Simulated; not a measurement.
**Effort and miss along a sweep of kpoints.mp_grid.grid: the (100) slab of ZrB2 (cut from a parent of space group no. 191; 12 atoms in the cell)**

Cell: a = 3.1675 Å, b = 3.5524 Å, c = 26.0582 Å, α = 90.00°, β = 90.00°, γ = 90.00°.

Method: PBEsol, PAW files made with PBE (plane waves).

Base settings: kpoints.mp_grid.grid = 6 5 1; hamiltonian.xc = pbesol; hamiltonian.pseudopotentials = {kind: paw} (the program's default PAW files); scf.occupations.method = methfessel_paxton; scf.occupations.width = 0.05 eV.

Misses are taken against the tightest run, 25 23 1, which need not be fully converged itself. The energy is the free energy per atom.

The count of work is k-points × plane waves × bands × iterations; it is no time, and leaves out set-up, grids and terms that scale otherwise. Core times come from one kind of shared machine and are given to one figure; runs under 30 s give none.

The starting cell comes from a database of computed structures (which also holds hypothetical and non-ambient phases and stackings), without a prior relaxation at this level. The slab is cut from that crystal, and its faces are unrelaxed. Its atoms were displaced at random. Spin polarisation is off, though cut faces can carry moments; the slab shows no gap. In the base run, forces exceed 1 eV/Å. Without a gap this mesh is coarse (it stands for a supercell whose shortest in-plane vector is 18 Å).

| kpoints.mp_grid.grid | energy less reference (meV/atom) | largest difference in the force on any atom (eV/Å) | count of work / reference | core time / reference (rough) |
|---|---|---|---|---|
| 1 1 1 | 996.88 | 5.405 | 0.012 | – |
| 2 2 1 | 100.92 | 0.846 | 0.028 | – |
| 3 2 1 | 9.04 | 0.338 | 0.014 | – |
| 3 3 1 | -1.46 | 0.230 | 0.022 | – |
| 4 4 1 | 1.87 | 0.183 | 0.041 | – |
| 5 4 1 | 5.01 | 0.123 | 0.049 | – |
| 6 5 1 | 4.27 | 0.097 | 0.061 | – |
| 7 6 1 | 0.96 | 0.111 | 0.069 | – |
| 8 8 1 | 3.18 | 0.063 | 0.12 | – |
| 10 9 1 | 2.06 | 0.072 | 0.16 | 0.1 |
| 12 10 1 | -0.43 | 0.045 | 0.22 | 0.1 |
| 14 12 1 | -0.22 | 0.019 | 0.27 | 0.2 |
| 16 15 1 | 0.30 | 0.012 | 0.34 | 0.3 |
| 20 18 1 | 0.21 | 0.027 | 0.57 | 0.5 |
| 25 23 1 | 0.00 | 0.000 | 1.0 | 1 |

Coarsest setting among those run that, with all tighter ones, holds the energy within 20 meV/atom of the reference: 3 2 1, off by 9.0 meV/atom; it needs 0.014 of the reference's count of work.

Coarsest setting among those run that, with all tighter ones, holds the energy within 0.5 meV/atom of the reference: 12 10 1, off by 0.43 meV/atom; it needs 0.22 of the reference's count of work and about 0.1 of the reference's time.

The step from 1 1 1 to 7 6 1: it takes the miss in the energy from 1000 to 0.96 meV/atom, for 5.9 times the count of work. The 0.96 is partly luck: the denser meshes 8 8 1 and 10 9 1 are off by 3.18 and 2.06 meV/atom.

Keys are those of the program.
